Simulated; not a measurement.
## SiC, point defects

Consider an 8-atom supercell of SiC in the wurtzite structure (space group P6_3mc, No. 186) at its relaxed geometry.

```
CELL_PARAMETERS angstrom
      4.63788    -2.67768     0.00000
      1.54596     2.67768     0.00000
      0.00000     0.00000     5.07421
ATOMIC_POSITIONS crystal
  Si 0.16667 0.50000 0.00052
  Si 0.66667 0.00000 0.00052
  Si 0.83333 0.50000 0.50052
  Si 0.33333 0.00000 0.50052
  C  0.16667 0.50000 0.62468
  C  0.66667 0.00000 0.62468
  C  0.83333 0.50000 0.12468
  C  0.33333 0.00000 0.12468
```

One neutral defect a cell, atoms relaxed at fixed cell.

Calculations: DFT with PBE, PAW potentials and a 420 eV plane-wave cutoff, without spin-orbit coupling, earlier PAW set.

| variant | pressure | largest displacement of a host atom from its site in the perfect cell |
|---|---|---|
| perfect supercell | 0.0 GPa | – |
| C vacancy | -3.6 GPa | 0.18 Å |
| B on a C site | 11.4 GPa | 0.10 Å |
| C on a Si site (antisite) | [?] | [?] |
| Si on a C site (antisite), symmetric start | 39.1 GPa | 0.40 Å |

Problem. What belongs in the blanks?

Solution. 
- C on a Si site (antisite), pressure: -22.0 GPa
- C on a Si site (antisite), largest displacement of a host atom from its site in the perfect cell: 0.25 Å

Perfect SiC is non-magnetic; other spin states of the defect cells were not ruled out. In so small a cell the defect repeats every few ångströms: this is an ordered compound, not a dilute defect. A case with no gap was solved on a k-mesh chosen for an insulator, which is coarse for it. Defects with a symmetric start kept the site's symmetry and may sit on a saddle; the others started slightly shaken. Seeded moments were not kept for C vacancy, B on a C site, C on a Si site (antisite) and Si on a C site (antisite).
